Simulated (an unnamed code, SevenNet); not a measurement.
## TaN (P-62m, No. 189): properties by level of theory

```tsv
level (code)	lattice constant a (Å)	lattice parameter c (Å)
SevenNet-0 (SevenNet)	5.226	2.928
SevenNet-l3i5 (SevenNet)	5.236	2.925
LDA (unnamed code)	5.150	2.875
PBEsol (unnamed code)	5.181	2.895
r²SCAN+rVV10 (unnamed code)	5.191	2.903
```

The unnamed code's density-functional and Hartree–Fock values are scalar-relativistic unless marked +SOC, with PAW data made under PBE.

Computed values are for the static lattice.

The unnamed code is an electronic-structure program.
